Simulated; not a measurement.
Consider a periodic stack without vacuum, TiAl3 (0 0 1) on monoclinic HfO2 (1 0 0) (film strained to the substrate, faces as cut): substrate slab Hf8O20, film Ti6Al22, surface cells [[0, 1], [-1, 0]] and [[-1, 1], [-1, -1]], film strained by -4.2 and -1.6 %, faces O/O and Al/Al as cut (like faces can put a slab off its formula). Its start:

```
CELL_PARAMETERS angstrom
      5.35245     0.00000     0.08692
      0.00000     5.21201    -0.06636
      0.45496     0.94609    26.91456
ATOMIC_POSITIONS crystal
  Hf 0.35343 0.44424 0.18431
  Hf 0.03546 0.40755 0.08289
  Hf 0.53481 0.93857 0.08272
  Hf 0.85275 0.88011 0.18429
  O  0.54313 0.72905 0.14647
  O  0.84805 0.10048 0.11847
  O  0.34897 0.23800 0.11846
  O  0.04301 0.60300 0.14687
  O  0.67020 0.17436 0.02328
  O  0.79933 0.66833 0.04949
  O  0.29880 0.68353 0.04957
  O  0.16921 0.18478 0.02333
  Hf 0.15399 0.44040 0.37304
  Hf 0.85691 0.36538 0.26933
  Hf 0.35675 0.93987 0.27099
  Hf 0.66766 0.85860 0.37304
  O  0.35771 0.71281 0.33438
  O  0.67685 0.07056 0.30780
  O  0.16503 0.21897 0.30859
  O  0.84622 0.57145 0.33250
  O  0.58594 0.16230 0.21739
  O  0.62469 0.65112 0.23621
  O  0.12659 0.66163 0.23702
  O  0.08760 0.15362 0.21670
  O  0.39122 0.13881 0.39750
  O  0.45729 0.60422 0.42462
  O  0.95724 0.70285 0.41813
  O  0.86042 0.19122 0.41454
  Ti 0.15626 0.42798 0.73018
  Ti 0.65557 0.92843 0.73020
  Al 0.15623 0.92805 0.73030
  Al 0.65601 0.42794 0.73025
  Al 0.56429 0.28829 0.44451
  Al 0.93940 0.68221 0.48609
  Al 0.98554 0.17687 0.48553
  Al 0.43296 0.73353 0.49013
  Ti 0.17532 0.93422 0.56824
  Ti 0.69629 0.45132 0.56580
  Al 0.19754 0.43300 0.56565
  Al 0.67902 0.95544 0.56526
  Al 0.91988 0.18714 0.64804
  Al 0.42278 0.68455 0.64781
  Al 0.42090 0.18525 0.64780
  Al 0.92057 0.68627 0.64804
  Al 0.38855 0.17257 0.81273
  Al 0.89110 0.67108 0.81230
  Al 0.88823 0.17140 0.81263
  Al 0.39082 0.67255 0.81254
  Ti 0.11903 0.90974 0.89363
  Ti 0.62572 0.42479 0.89377
  Al 0.12438 0.41177 0.89508
  Al 0.61900 0.92266 0.89516
  Al 0.92726 0.13990 0.97765
  Al 0.30922 0.69066 0.97974
  Al 0.42592 0.19778 0.97714
  Al 0.80839 0.65015 0.97991
```

The start was prepared with a machine-learned potential, and the result is one local minimum, with the in-plane cell held and forces under 0.04 eV/Å; the film can end far from its bulk form.

Level of theory: PBE (plane waves to 420 eV, PAW). Scalar-relativistic, without spin–orbit coupling; the runs are not spin-polarised; PBE gaps are too small against experiment. Its k-point mesh 5×5×1, Fermi–Dirac width 0.05 eV.

Task: Predict the relaxed interface.

Result: 
```
Quantity                                                                                   Result
--------------------------------------------------------------------------------  ---------------
interface area                                                                            27.9 Å²
period                                                                                    26.22 Å
gaps between the outermost planes at the two interfaces                           0.90 and 1.19 Å
Al–Hf contacts across the interfaces within 1.22 times the sum of covalent radii  15, mean 3.42 Å
Al–O contacts across the interfaces within 1.22 times the sum of covalent radii   13, mean 1.87 Å
```
